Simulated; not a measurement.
Reference: AlP (F-43m), PBE with spin-orbit coupling, rigid bands (plane waves, PAW); axes and stresses refer to this cell.

```yaml
crystal:
  lattice:
    - [0.00000, 2.73522, 2.73522]
    - [2.73522, 0.00000, 2.73522]
    - [2.73522, 2.73522, 0.00000]
  atoms:
    - { symbol: Al, position: [0.00000, 0.00000, 0.00000] }
    - { symbol: P, position: [0.25000, 0.25000, 0.25000] }
```

Seebeck coefficient, p-type 1e19 cm⁻³: 400 μV/K
band gap: 1.57 eV
hole conductivity mass: 0.70 mₑ

Q: After one change the values are Seebeck coefficient, p-type 1e19 cm⁻³ 287 μV/K; band gap 1.29 eV; hole conductivity mass 0.43 mₑ. Name the change that produced these shifts.
(A) biaxial stress in (111) of -1.4 GPa (compression positive)
(B) biaxial stress in (001) of -2.8 GPa (compression positive)
(C) biaxial stress in (001) of -1.4 GPa (compression positive)
(D) uniaxial stress along [110] of 4.2 GPa (compression positive)

A: D, uniaxial stress along [110] of 4.2 GPa (compression positive)

Masses are for dilute carriers at 300 K, harmonic means over directions unless an axis is named. Seebeck coefficients are for the stated density at 300 K, with one relaxation time for all states and whether or not that doping can be reached. Stresses and pressures are the targets of the relaxation.  The structure type is held under load, also where the real crystal would transform.
